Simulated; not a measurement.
Starting structure for a constructed model of the (110) surface of bcc Nb, a layer of Ga in place of the second plane (bottom of the slab: a bare face, its two planes held).

```
CELL_PARAMETERS angstrom
      2.86732     0.00000     0.00000
     -0.95577     2.70334     0.00000
      0.00000     0.00000    27.50000
ATOMIC_POSITIONS crystal
  Nb 0.50000 0.50000 0.29633
  Nb 0.00000 0.00000 0.38146
  Nb 0.50000 0.50000 0.46660
  Nb 0.00000 0.00000 0.55173
  Ga 0.50000 0.50000 0.62770
  Nb 0.00000 0.00000 0.70367
```

All values below come from PBE (plane waves to 420 eV, PAW).

Model: 6-atom slab, 11.2 Å thick at the start, 14x14x1 mesh, Fermi-Dirac 0.1 eV, dipole correction, 2 atoms held, the rest relaxed; held to the start's symmetry, so lower structures may exist; no spin, no spin-orbit, no U. Held atoms (counted from 1): 1, 2.

Question: Which atoms move most when this structure relaxes, how far, and what energy is gained?

Answer: the energy falls by 0.050 eV. In PBE it lies 0.27 eV a 1x1 cell over the lowest computed structure of the same composition (a layer of Ga in place of the third plane). Moves over a fifth of the largest (Å, atoms counted from 1):

```tsv
atom	Δx	Δy	Δz
Nb6	0.00	0.00	0.18
Ga5	0.00	0.00	0.11
```

Path of the relaxation:

| step | E − E_final (eV) | largest force component (eV/Å) |
|---|---|---|
| 1 | 0.050 | 0.623 |
| 2 | 0.011 | 0.259 |
| 3 | 0.000 | 0.050 |
| 4 | 0.000 | 0.011 |
